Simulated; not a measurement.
Formation energy of the localised charge states of Ni on the Zn site (Ni_Zn) in zinc-blende ZnSe (start: the Zn site; 64-site cell, 2×2×2 shifted sampling) against the Fermi level, Se-rich (Δμ(Zn) = -1.43 eV, Δμ(Ni) = -0.57 eV, bounded by NiSe (R3m); only phases computed here count, gases as isolated molecules at 0 K). Computed with PBE, PAW (plane waves to 420 eV).

Charges with a result: +1, 0, −1. Others weren't obtained, and one of them could lie lower, also by skipping a charge.

Cell and caveats: 64-site cell; 2×2×2 shifted k-points; host gap 1.15 eV; charged states image-corrected; no Hubbard U; not converged in cell size.

Left out: charge −1 (level within 0.1 eV of a band edge or past it).

```tsv
E_F − E_VBM (eV)	q = +1	q = 0
0.00	0.80	0.93
0.14	0.95	0.93
0.29	1.09	0.93
0.43	1.24	0.93
0.57	1.38	0.93
0.72	1.52	0.93
0.86	1.67	0.93
1.01	1.81	0.93
1.15	1.95	0.93
```

Crossings of the lowest lines: (+1/0) at 0.13 eV.
